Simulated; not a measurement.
Rutile IrO₂ was calculated with r²SCAN-D4 (plane waves, PAW).

Output (set-up and result lines):

```
Crystal: 6 atoms, lattice volume = 63.320 Å³
Basis set: ecut = 560 eV, 1901 PW (Γ), exchange–correlation on 108×108×75 points (27 copies of the dense FFT grid, shifted against one another)
Bands: 35, of which v1, the nominal top of the filled ones, is band 29 counted from 1 (28 counted from 0)
Symmetry: 16 space group operations
Space group: P42/mnm (ITA 136), of the structure as read, at distance tolerance 4.0e-5 Å
k-points: 280 of 2592
Functional: x = r2scan, c = r2scan; τ floored in thin density (d = 2e-4 eV/Å³)
SCF iter   1: F=—  HF=-26167.601031 eV  |F-HF|=—  |Δ(HF+E_count)|=         —  Δρ=9.95e-3  dr2=1.51e-2  dr2_τ=5.53e-1
SCF iter   2: F=—  HF=-26167.801345 eV  |F-HF|=—  |Δ(HF+E_count)|=   2.00e-1  Δρ=3.07e-3  dr2=4.85e-3  dr2_τ=5.72e-4
  ...
SCF iter   7: F=—  HF=-26167.800902 eV  |F-HF|=—  |Δ(HF+E_count)|=   8.65e-6  Δρ=1.11e-5  dr2=7.20e-8  dr2_τ=2.01e-9
SCF iter   8: F=-26167.800902 eV  HF=-26167.800902 eV  |F-HF|=5.46e-11  |Δ(HF+E_count)|=   1.09e-8  Δρ=1.08e-6  dr2=4.16e-10  dr2_τ=1.01e-10
SCF 1 converged in 8 iterations: F = -26167.800902 eV  dr2 = 4.16e-10
SCF converged after 8 iterations
Free energy (F): -26167.800902 eV
Internal energy: -26167.777890 eV  (E = F + TS)
E sigma→0 (E₀):  -26167.789396 eV
Fermi energy:    14.364872 eV
--- Forces (eV/Å), atoms counted from 1 ---
  atom   1  Ir     0.00000000    -0.00000000     0.00000000
  atom   2  Ir     0.00000000     0.00000000     0.00000000
  atom   3  O     -0.00063529    -0.00063529     0.00000000
  atom   4  O     -0.00063529     0.00063529     0.00000000
  atom   5  O      0.00063529    -0.00063529     0.00000000
  atom   6  O      0.00063529     0.00063529     0.00000000
--- Stress (GPa, compression-positive) ---
       -0.006674       0.000000       0.000000
        0.000000      -0.006674       0.000000
        0.000000       0.000000       0.015022
  P = ⅓ Tr σ = 0.0006 GPa (0.006 kbar)
```

### Question
Write an input file that could have produced this run (the log leaves some choices open).

### Answer
Several could match; the one computed here: 
Input:
```yaml
crystal:
  lattice:
    - [4.4776870321, 0.0, 0.0]
    - [0.0, 4.4776870321, 0.0]
    - [0.0, 0.0, 3.1581500158]
  atoms:
    - { symbol: Ir, position: [0.0, 0.0, 0.0] }
    - { symbol: Ir, position: [0.5, 0.5, 0.5] }
    - { symbol: O, position: [0.3086374139, 0.3086374139, 0.0] }
    - { symbol: O, position: [0.8086374139, 0.1913625861, 0.5] }
    - { symbol: O, position: [0.1913625861, 0.8086374139, 0.5] }
    - { symbol: O, position: [0.6913625861, 0.6913625861, 0.0] }
basis:
  ecutwfc: 560
  ecutrho_ratio: 4
  xc_grid: 3
kpoints:
  mp_grid: { grid: [12, 12, 18] }
hamiltonian:
  xc: r2scan
  dispersion: d4
  pseudopotentials: { kind: paw }
scf:
  occupations: { method: fermi_dirac, width: 0.05 }
  convergence: { dr2_threshold: 0.0000000006 }
output:
  forces: true
  stress: true
  eigenvalues: true
```

The PAW data were made under PBE.
